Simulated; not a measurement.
Step 1 of the relaxation of Cu vacancy + Si on the Cu site in fcc Cu, charge 0: positions (Å) and forces (eV/Å). These are PBE, PAW (plane waves to 420 eV) values and carry that method's errors. 6×6×6 shifted k-points, no spin polarisation. The relaxation began from host sites. No random moves were made, so the site's symmetry is held.

```
31
Lattice="7.2600 0.0000 0.0000 0.0000 7.2600 0.0000 0.0000 0.0000 7.2600" Properties=species:S:1:pos:R:3:forces:R:3 pbc="T T T"
Si     0.0000     1.8150     1.8150    0.0000   -0.1048   -0.1048
Cu     1.8150     0.0000     1.8150   -0.2464    0.0827   -0.1615
Cu     1.8150     1.8150     0.0000   -0.2464   -0.1615    0.0827
Cu     0.0000     0.0000     3.6300    0.0000    0.0388   -0.0688
Cu     0.0000     1.8150     5.4450    0.0000   -0.1445    0.1170
Cu     1.8150     0.0000     5.4450   -0.1042   -0.0168    0.1184
Cu     1.8150     1.8150     3.6300   -0.0508    0.0000   -0.0104
Cu     0.0000     3.6300     0.0000    0.0000   -0.0688    0.0388
Cu     0.0000     5.4450     1.8150    0.0000    0.1170   -0.1445
Cu     1.8150     3.6300     1.8150   -0.0508   -0.0104    0.0000
Cu     1.8150     5.4450     0.0000   -0.1042    0.1184   -0.0168
Cu     0.0000     3.6300     3.6300    0.0000   -0.1008   -0.1008
Cu     0.0000     5.4450     5.4450    0.0000    0.1166    0.1166
Cu     1.8150     3.6300     5.4450    0.0025    0.0253    0.0329
Cu     1.8150     5.4450     3.6300    0.0025    0.0329    0.0253
Cu     3.6300     0.0000     0.0000    0.0000   -0.0185   -0.0185
Cu     3.6300     1.8150     1.8150    0.0000   -0.0201   -0.0201
Cu     5.4450     0.0000     1.8150    0.2464    0.0827   -0.1615
Cu     5.4450     1.8150     0.0000    0.2464   -0.1615    0.0827
Cu     3.6300     0.0000     3.6300    0.0000   -0.0183    0.0061
Cu     3.6300     1.8150     5.4450    0.0000   -0.0223    0.0383
Cu     5.4450     0.0000     5.4450    0.1042   -0.0168    0.1184
Cu     5.4450     1.8150     3.6300    0.0508    0.0000   -0.0104
Cu     3.6300     3.6300     0.0000    0.0000    0.0061   -0.0183
Cu     3.6300     5.4450     1.8150    0.0000    0.0383   -0.0223
Cu     5.4450     3.6300     1.8150    0.0508   -0.0104    0.0000
Cu     5.4450     5.4450     0.0000    0.1042    0.1184   -0.0168
Cu     3.6300     3.6300     3.6300    0.0000    0.0143    0.0143
Cu     3.6300     5.4450     5.4450    0.0000    0.0258    0.0258
Cu     5.4450     3.6300     5.4450   -0.0025    0.0253    0.0329
Cu     5.4450     5.4450     3.6300   -0.0025    0.0329    0.0253
```

The cell's energy here lies 0.056 eV above the relaxed end, reached after 4 steps.
